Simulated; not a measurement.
Al_Si in alpha quartz (start: the Si site; 72-site cell, 2×2×2 Γ-centred sampling), Si-rich (Δμ(Si) = 0.00 eV, Δμ(Al) = -1.20 eV, bounded by corundum; only phases computed here count, gases as isolated molecules at 0 K). Method: PBE, PAW (plane waves to 420 eV). In charge state 0 (moment 1.0 μB) the formation energy is 3.65 eV. PBE tends to spread the hole of this neutral acceptor over several oxygens, while experiment finds it on one at low temperature, so this energy is that of PBE's state. The crystal has 2.49 × 10^22 Si sites per cm³.

Problem. Estimate the equilibrium concentration of the neutral defect alone (charged ones come on top and depend on the Fermi level) at 1100 K in the dilute limit, leaving out vibrational entropy and degeneracy. Keep the energy of alpha quartz, though real quartz has turned into its beta form by then.

Solution. kT = 0.0948 eV; c = N exp(−E_f / kT) = 2.49 × 10^22 × exp(−38.5) ≈ 5 × 10^5 cm^-3. An error of 0.2 eV in E_f moves this by a factor of 8.
